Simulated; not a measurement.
Registries of Y-slab on PtSe2 (PtSe2 octahedral (1T); the planes next to the gap being Se below and Y above; layers strained to one cell); energies are over the lowest registry tried, which need not be among these:

A. parallel, no shift, started at 2.9 Å; facing Y atop Se
B. antiparallel, no shift, started at 2.9 Å; facing atoms over hollows or bridges
C. parallel, shifted by (1/3,2/3), started at 2.9 Å; facing atoms over hollows or bridges

Values marked by level come from PBE+D3(BJ) (plane waves to 420 eV, PAW); PBE (plane waves to 420 eV, PAW); r2SCAN (plane waves to 500 eV, PAW). Geometries and values that name no level are of the first. No spin–orbit coupling. A dipole correction is on.

**Question.** Order them by energy over the lowest registry, lowest first.

**Answer.** C (53.0 meV/Å²), B (55.3 meV/Å²), A (81.4 meV/Å²)
